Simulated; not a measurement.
BeI2 (Ibam, No. 72) was calculated with HSE06 (PAW).

Numerical settings: plane-wave cutoff 460 eV, 6×6×6 k mesh, Fermi–Dirac smearing 0.01 eV, scalar-relativistic PAW data made under PBE.

Cell (relaxed with PBEsol):

```
CELL_PARAMETERS angstrom
     -3.09232     5.68626     3.00283
      3.09232    -5.68626     3.00283
      3.09232     5.68626    -3.00283
ATOMIC_POSITIONS crystal
  Be 0.25000 0.25000 0.00000
  Be 0.75000 0.75000 0.00000
  I  0.61692 0.28477 0.90168
  I  0.38308 0.71523 0.09832
  I  0.88308 0.78477 0.66785
  I  0.11692 0.21523 0.33215
```

Q: Estimate the band gap and smallest direct gap on the k points sampled that the calculation returns.

A: 
band gap: 4.93 eV
smallest direct gap on the k points sampled: 5.17 eV

Note: cell and atoms aren't relaxed at this level (largest force component 0.04 eV/Å, pressure 0.6 GPa); the cell has widely spaced layers and the level no dispersion term, so their spacing and the moduli can rest on weak binding.

Spin–orbit coupling is not included; with these elements it can move the gap by several tenths of an eV or more.

Computed values are for the static lattice.

The program is a quantum-chemistry and plane-wave code.
